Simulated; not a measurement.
# Worked example: self-consistent single point of TiI6O20H6 (R-3, 33 atoms in the cell) in the unnamed code

Method of the run: PBEsol, default PAW files made with PBE (plane waves; the unnamed code).

Input:

Unnamed-code input:
```yaml
# TiH6(I3O10)2
crystal:
  lattice:
    - [5.535680, 3.196026, 3.706768]
    - [-5.535680, 3.196026, 3.706768]
    - [0.000000, -6.392053, 3.706768]
  atoms:
    - { symbol: Ti, position: [0.000000, 0.000000, 0.000000] }
    - { symbol: I, position: [0.792080, 0.161350, 0.369910] }
    - { symbol: I, position: [0.369910, 0.792080, 0.161350] }
    - { symbol: I, position: [0.161350, 0.369910, 0.792080] }
    - { symbol: I, position: [0.207920, 0.838650, 0.630090] }
    - { symbol: I, position: [0.630090, 0.207920, 0.838650] }
    - { symbol: I, position: [0.838650, 0.630090, 0.207920] }
    - { symbol: O, position: [0.358233, 0.358233, 0.358233] }
    - { symbol: O, position: [0.641767, 0.641767, 0.641767] }
    - { symbol: O, position: [0.942200, 0.170400, 0.192200] }
    - { symbol: O, position: [0.192200, 0.942200, 0.170400] }
    - { symbol: O, position: [0.170400, 0.192200, 0.942200] }
    - { symbol: O, position: [0.057800, 0.829600, 0.807800] }
    - { symbol: O, position: [0.807800, 0.057800, 0.829600] }
    - { symbol: O, position: [0.829600, 0.807800, 0.057800] }
    - { symbol: O, position: [0.815200, 0.401200, 0.426800] }
    - { symbol: O, position: [0.426800, 0.815200, 0.401200] }
    - { symbol: O, position: [0.401200, 0.426800, 0.815200] }
    - { symbol: O, position: [0.184800, 0.598800, 0.573200] }
    - { symbol: O, position: [0.573200, 0.184800, 0.598800] }
    - { symbol: O, position: [0.598800, 0.573200, 0.184800] }
    - { symbol: O, position: [0.585100, 0.119000, 0.214000] }
    - { symbol: O, position: [0.214000, 0.585100, 0.119000] }
    - { symbol: O, position: [0.119000, 0.214000, 0.585100] }
    - { symbol: O, position: [0.414900, 0.881000, 0.786000] }
    - { symbol: O, position: [0.786000, 0.414900, 0.881000] }
    - { symbol: O, position: [0.881000, 0.786000, 0.414900] }
    - { symbol: H, position: [0.432000, 0.325000, 0.435000] }
    - { symbol: H, position: [0.435000, 0.432000, 0.325000] }
    - { symbol: H, position: [0.325000, 0.435000, 0.432000] }
    - { symbol: H, position: [0.568000, 0.675000, 0.565000] }
    - { symbol: H, position: [0.565000, 0.568000, 0.675000] }
    - { symbol: H, position: [0.675000, 0.565000, 0.568000] }
basis:
  ecutwfc: 420.0
kpoints:
  mp_grid: { grid: [4, 4, 4] }
hamiltonian:
  xc: pbesol
  pseudopotentials: { kind: paw }
scf:
  occupations: { method: cold, width: 0.1 }
output:
  forces: true
  eigenvalues: true
  stress: true
```

The program printed (abridged):

```
WARN dft: RAYON_NUM_THREADS=1 ignored (pool sized by the plan → 1); use --threads N
Pseudopotentials: kind: paw
Pseudopotential: Ti, paw, valence charge 12
Pseudopotential: I, paw, valence charge 17
Pseudopotential: O, paw, valence charge 6
Pseudopotential: H, paw, valence charge 1
Crystal: 33 atoms, lattice volume = 393.485 Å³
Basis set: ecut = 420 eV, 7693 PW (Γ), exchange–correlation on 100×100×100 points (8 copies of the dense FFT grid, shifted against one another)
Bands: 153, of which v1, the nominal top of the filled ones, is band 120 counted from 1 (119 counted from 0)
Symmetry: 6 space group operations
Space group: R-3 (ITA 148), of the structure as read, at distance tolerance 7.3e-5 Å
k-points: 14 of 64
PAW frozen core: Ti, regenerated for the run's functional, and the local potential with it
PAW frozen core: I, regenerated for the run's functional, and the local potential with it
PAW frozen core: O, regenerated for the run's functional, and the local potential with it
Initial density: superposition of atomic densities (neutral atoms: chi_scale 0, normalization atom), corrected by the library's trained network
Initial wavefunctions: pseudopotential atomic-orbital guess
Eigensolver: davidson
Functional: x = pbesol(κ = 0.804, μ = 0.12345679012345678), c = pbesol(β = 0.046)
SCF iter   1: F=—  HF=-58343.071706 eV  |F-HF|=—  |Δ(HF+E_count)|=         —  Δρ=1.36e-2  dr2=5.98e-1  ethr=1.77e-3  ⟨swp⟩=6.6  Hψ=10528  notcnv=0  defer=122
all-band conjugate gradients solve this SCF's bands
preconditioner: auto → Resta (q_TF=auto, 2.512 Å⁻¹)
SCF iter   2: F=—  HF=-58342.899967 eV  |F-HF|=—  |Δ(HF+E_count)|=   1.72e-1  S|Δr|=    0.00e0  Δρ=3.56e-3  dr2=4.50e-2  ethr=2.49e-4  ⟨swp⟩=2.0  Hψ=3173  notcnv=0  defer=387
SCF iter   3: F=—  HF=-58342.889893 eV  |F-HF|=—  |Δ(HF+E_count)|=   1.01e-2  S|Δr|=    0.00e0  Δρ=1.78e-3  dr2=1.45e-2  ethr=1.87e-5  ⟨swp⟩=2.0  Hψ=3498  notcnv=0  defer=387
SCF iter   4: F=—  HF=-58342.887331 eV  |F-HF|=—  |Δ(HF+E_count)|=   2.56e-3  S|Δr|=    0.00e0  Δρ=9.61e-4  dr2=5.25e-3  ethr=6.04e-6  ⟨swp⟩=2.1  Hψ=3478  notcnv=0  defer=387
SCF iter   5: F=—  HF=-58342.886438 eV  |F-HF|=—  |Δ(HF+E_count)|=   8.93e-4  S|Δr|=    0.00e0  Δρ=3.05e-4  dr2=5.19e-4  ethr=2.19e-6  ⟨swp⟩=2.2  Hψ=3423  notcnv=0  defer=387
SCF iter   6: F=—  HF=-58342.886402 eV  |F-HF|=—  |Δ(HF+E_count)|=   3.58e-5  S|Δr|=    0.00e0  Δρ=2.12e-4  dr2=1.77e-4  ethr=2.16e-7  ⟨swp⟩=2.0  Hψ=3398  notcnv=0  defer=377
SCF iter   7: F=—  HF=-58342.886390 eV  |F-HF|=—  |Δ(HF+E_count)|=   1.24e-5  S|Δr|=    0.00e0  Δρ=5.42e-5  dr2=9.51e-6  ethr=7.39e-8  ⟨swp⟩=2.0  Hψ=2757  notcnv=0  defer=377
SCF iter   8: F=—  HF=-58342.885240 eV  |F-HF|=—  |Δ(HF+E_count)|=   1.15e-3  S|Δr|=    0.00e0  Δρ=1.32e-5  dr2=5.35e-7  ethr=3.96e-9  ⟨swp⟩=2.0  Hψ=3004  notcnv=0  defer=377
SCF iter   9: F=—  HF=-58342.885240 eV  |F-HF|=—  |Δ(HF+E_count)|=   5.98e-7  S|Δr|=    0.00e0  Δρ=1.02e-5  dr2=3.61e-7  ethr=4.17e-11  ⟨swp⟩=16.2  Hψ=13526  notcnv=0
SCF iter  10: F=-58342.885240 eV  HF=-58342.885240 eV  |F-HF|=1.89e-8  |Δ(HF+E_count)|=   1.48e-8  S|Δr|=    0.00e0  Δρ=4.08e-6  dr2=6.63e-8  ethr=4.17e-11  ⟨swp⟩=4.0  Hψ=8092  notcnv=0
SCF 1 converged in 10 iterations: F = -58342.885240 eV  dr2 = 6.63e-8
SCF converged after 10 iterations
Stability not checked (fill_not_monotonic)
Free energy (F): -58342.885240 eV
Harris-Foulkes:  -58342.885240 eV  (|F-HF|=1.89e-8)
Internal energy: -58342.885240 eV  (E = F + TS)
E sigma→0 (E₀):  -58342.885240 eV
Fermi energy:    7.835057 eV
Step filling:    the computed levels leave a gap of 2.9224 eV = 29.2 smearing widths
--- Per-component energies (eV) ---
  E_band       = -2940.838026
  E_kinetic    = 5060.343523
  E_local      = -21600.395721  (includes V_loc(G=0)·N_el)
  E_nonlocal   = 462.893304
  E_hartree    = 9683.087498
  E_xc         = -2377.678009
  E_vxc        = -2840.894706  (∫ρ·V_xc dr)
  E_paw        = -32497.347007  (= ΣΔE_a)
  E_vpaw       = -3389.000035  (= ΣTr[D̂ρ^β])
  E_aug_tail   = 0.038778  (compensation charges beyond the density's cutoff)
  E_ewald      = -17077.145601
  E_core_change = 3.317995  (= ΣΔE_core)
  E_smearing   = 0.000000  (= −TS)
  E_closure    = -0.000000  (closes the sum)
  Σ components = -58342.885240   (vs F -58342.885240, Δ=0.00e0)
--- Forces (eV/Å), atoms counted from 1 ---
  atom   1  Ti     0.00000000     0.00000000    -0.00000000
  atom   2  I      2.68095901    -2.20017961    -0.13259103
  atom   3  I      0.56493194     3.42186842    -0.13259078
  atom   4  I     -3.24589094    -1.22168879    -0.13259099
  atom   5  I     -2.68095901     2.20017961     0.13259103
  atom   6  I     -0.56493194    -3.42186842     0.13259078
   [... 22 lines left out ...]
  atom  29  H      0.43320458    14.52648118     5.44796450
  atom  30  H    -12.79690423    -6.88807478     5.44796354
  atom  31  H    -12.36369965     7.63840713    -5.44796350
  atom  32  H     -0.43320458   -14.52648118    -5.44796450
  atom  33  H     12.79690423     6.88807478    -5.44796354
  max |Σ_I F_I| component: 1.78e-15 eV/Å
--- Stress (GPa, compression-positive) ---
       22.194637       0.000001       0.000000
       -0.000001      22.194637       0.000000
       -0.000000       0.000000      19.933382
  P = ⅓ Tr σ = 21.4409 GPa (214.409 kbar)
  The stress holds the Pulay correction. Without it, at fixed plane waves, as pw.x and ABINIT print it: P = 20.7130 GPa
--- Band table (eV; the first three rows and the last of 14) ---
  k-point 0: bands = ["-49.8845", "-40.5192", "-40.5183", "-40.5183", "-40.5172", "-40.5172", "-40.5170", "-40.4895", "-40.4889", "-40.4883", "-40.4883", "-40.4880", "-40.4880", "-40.3731", "-40.3728", "-40.3728", "-40.3727", "-40.3726", "-40.3726", [...]
  k-point 1: bands = ["-49.8845", "-40.5191", "-40.5184", "-40.5183", "-40.5173", "-40.5171", "-40.5169", "-40.4894", "-40.4888", "-40.4886", "-40.4884", "-40.4879", "-40.4877", "-40.3731", "-40.3728", "-40.3728", "-40.3727", "-40.3726", "-40.3726", [...]
  k-point 2: bands = ["-49.8845", "-40.5190", "-40.5185", "-40.5182", "-40.5174", "-40.5171", "-40.5168", "-40.4891", "-40.4890", "-40.4887", "-40.4886", "-40.4879", "-40.4876", "-40.3730", "-40.3730", "-40.3727", "-40.3727", "-40.3726", "-40.3726", [...]
  k-point 13: bands = ["-49.8845", "-40.5187", "-40.5185", "-40.5185", "-40.5174", "-40.5174", "-40.5165", "-40.4890", "-40.4890", "-40.4886", "-40.4886", "-40.4882", "-40.4874", "-40.3729", "-40.3729", "-40.3728", "-40.3728", "-40.3727", [...]
```

The run converged in 10 iterations.

The starting cell comes from a database of published, mostly measured structures (it also holds non-ambient and calculated ones), without a prior relaxation at this level. Its lattice was rescaled by a random factor within 2.5 % of one. Spin-orbit coupling is off. Forces reach about 17 eV/Å, on the O and H atoms of the H₃O⁺ ions: their O–H bonds are too short, as is usual for hydrogen positions from X-ray diffraction, and the forces push the atoms apart. These squeezed bonds also add to the pressure of about 21 GPa, so it doesn't show how far the cell is from its equilibrium volume. Relax the hydrogen positions before reading anything from the pressure. The unnamed code's pressure includes its estimate of the finite-basis (Pulay) stress. Without the estimate this run gives 20.71 GPa.

Cost on one core of a shared machine: roughly 2 min.
